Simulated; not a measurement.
**ZnSiP2, response to strain**

The parent structure is ZnSiP₂ in the chalcopyrite structure (space group I-42d, No. 122; a = 5.4185 Å, c = 10.5397 Å).

Strains are applied to the cell and any free atomic positions relax.

Computed with an electronic-structure code, PBE, PAW, cutoff 420 eV, without spin-orbit coupling.

Notes on the quantities. energy relative to the base: free energy F.

| case | energy relative to the base | band gap | shortest interatomic distance |
|---|---|---|---|
| base | 0 meV/atom | 1.36 eV | 2.272 Å |
| isotropic strain −3.00 % | +46 meV/atom | 1.13 eV | 2.212 Å |
| isotropic strain −2.25 % | +25 meV/atom | 1.19 eV | 2.227 Å |
| isotropic strain −1.50 % | +11 meV/atom | 1.25 eV | 2.242 Å |
| isotropic strain −0.75 % | +2.6 meV/atom | 1.30 eV | 2.257 Å |

Whether these cells are dynamically stable was not tested.
